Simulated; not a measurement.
Response to strain in ScAl3

Base system: ScAl3 in the Cu3Au type structure (space group Pm-3m, No. 221; a = 4.1059 Å). Axes: x, y, z lie along the cube axes.

Strains are applied to the cell and any free atomic positions relax; under biaxial strain the out-of-plane vector relaxes too.

All numbers come from DFT with PBE, PAW potentials and a 420 eV plane-wave cutoff, without spin-orbit coupling.

Candidates:
(a) isotropic strain +4.81 %
(b) isotropic strain +0.92 %
(c) biaxial strain +0.89 %, plane normal [001], relaxed out of plane
(d) isotropic strain −2.26 %

Notes on the quantities. energy relative to the base: free energy F.

Task: Order them by energy relative to the base, highest first.

Result: (a) isotropic strain +4.81 % (+84 meV/atom), (d) isotropic strain −2.26 % (+23 meV/atom), (b) isotropic strain +0.92 % (+3.5 meV/atom), (c) biaxial strain +0.89 %, plane normal [001], relaxed out of plane (+1.8 meV/atom)

Without a gap, meshes like the base's 11×11×11 leave anisotropic stresses uncertain by several tenths of a GPa, and small strain energies with them. Stability against distortions was not tested. The final runs are not spin-polarised.
